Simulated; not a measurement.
Chalcopyrite LiInTe₂ was calculated with PBE-D3(BJ) (plane waves, PAW).

Numerical settings: plane-wave cutoff 520 eV, 8×8×8 k mesh, Fermi–Dirac smearing 0.01 eV, scalar-relativistic PAW data made under PBE.

A third-order Birch–Murnaghan fit to the energies gives V0 = 31.981 Å³/atom, B0 = 27.9 GPa, B′ = 4.6.

| V (Å³/atom) | P (GPa) |
|---|---|
| 30.702 | 1.251 |
| 31.342 | … |
| 31.982 | 0.000 |
| 32.621 | … |
| 33.261 | … |

Task: Estimate the withheld pressures from this fit; the answers are the runs' own values.

Result: 
- 31.342, P (GPa): 0.591
- 32.621, P (GPa): -0.533
- 33.261, P (GPa): -1.000

The formula P = (3/2) B0 (x^(7/3) − x^(5/3)) [1 + (3/4)(B′ − 4)(x^(2/3) − 1)] with x = V0/V meets the computed pressures within 0.01 GPa when these rounded values are put in.

Shape and atoms are relaxed at each volume.

Note: the bulk modulus comes from volumes at which shape and atoms were relaxed.

Spin–orbit coupling is not included.

The computed numbers hold no vibrational or temperature effects.

The program is a code for electronic structure.
